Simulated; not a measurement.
# The dispersion tail between sheets: SnS2 on ZrS2

Two rigid sheets, SnS2 (1T) above ZrS2 (1T) (upper sheet straight over the lower one, metal over metal), each with the shape of the free sheet, strained in plane to one cell (ZrS2 by +0.2 %, SnS2 by -0.2 %, with a dipole correction), in a cell of 11.58 Å² and 31 Å height. The binding is the energy over the separate sheets in the same cell, negative where they attract. The registry is imposed and needn't be the lowest. Method: PBE with D3(BJ) dispersion (plane waves to 420 eV, PAW). All rows share a 12×12×1 k mesh and Fermi-Dirac smearing of 0.05 eV (energies taken to zero smearing), without spin polarisation or spin-orbit coupling. D is the distance between the sheets' middle planes. A pairwise dispersion term between thin sheets far apart falls as D⁻⁴, and each sheet also meets the other's periodic image at 31 Å - D, so the binding should be a line through zero in x = 10⁴·[D⁻⁴ + (31 - D)⁻⁴]. The D3 term is pairwise, without screening or many-body terms, which change the tail of real sheets.

| x (Å⁻⁴) | binding (meV/Å²) | D (Å) |
|---|---|---|
| 3.127 | ? | 7.54 |
| 2.429 | -5.77 | 8.04 |
| 1.919 | -4.20 | 8.54 |
| 1.540 | -3.13 | 9.04 |
| 1.036 | -1.88 | 10.04 |
| 0.736 | -1.24 | 11.04 |

Taking a straight line for binding over the 5 complete rows: With u = x - 1.5, the rows have u = 0.9290, 0.4190, 0.0400, -0.4640, -0.7640. Means: u 0.032000, binding -3.244. About the means, the sum of products is -4.9066 and the sum of squares of u is 1.8341; the slope is their ratio. Least squares gives binding = -3.158 - 2.6753·u. Residuals (row less fit): -0.127, 0.079, 0.135, 0.037, -0.126; standard error 0.139 (degrees of freedom: 3). The line's value at x = 0 is 0.85 meV/Å², where the pure form has zero; the sheets' thickness and shorter-ranged terms bend the rows away from it.

Predict the withheld binding at x = 3.127 from the fit, and compare with the calculation.

u = 1.6270, so binding = -3.158 - 2.6753 × 1.6270 = -7.511 meV/Å². The calculation gives -8.09 meV/Å², 0.579 meV/Å² below the prediction (8.5 % of the range of binding in the table). The row lies outside the fitted rows, so this is an extrapolation.

Closer gaps and one wider gap were run too and aren't shown. The withheld row is the closest shown. Only series that bind by over 0.15 meV/Å² in every row, and that the line meets within 4 % of their range, are tabulated.

Each row is one calculation, so residuals can be the form's limits or numerical noise.
